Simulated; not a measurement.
Cost and accuracy: interaction energy of the frozen layers of InSe on InSe (facing atoms over hollows or bridges), by k-point mesh

Single points on one relaxed geometry. Cost is the processor time of all runs that the value needs, as a ratio to the cheapest row; the runs were made on one class of machine, shared with other work, so the ratios are rough and given to one figure. Meshes are listed for each cell used.

These are PBE+D3(BJ) (plane waves to 420 eV, PAW) values and carry that method's errors. No spin–orbit coupling. A dipole correction is on.

```csv
setting,relative cost,interaction energy of the frozen layers (meV/Å²)
3×3×1,1,-21.24
4×4×1,1,-19.14
6×6×1,2,-18.53
9×9×1,3,-18.46
12×12×1,4,-18.45
18×18×1,8,-18.45
24×24×1,10,-18.45
```

The reference row is 24×24×1. Every row stays within 0.50 meV/Å² of the reference from 6×6×1 on (miss -0.08 meV/Å²), at a relative cost of 2 against 10.
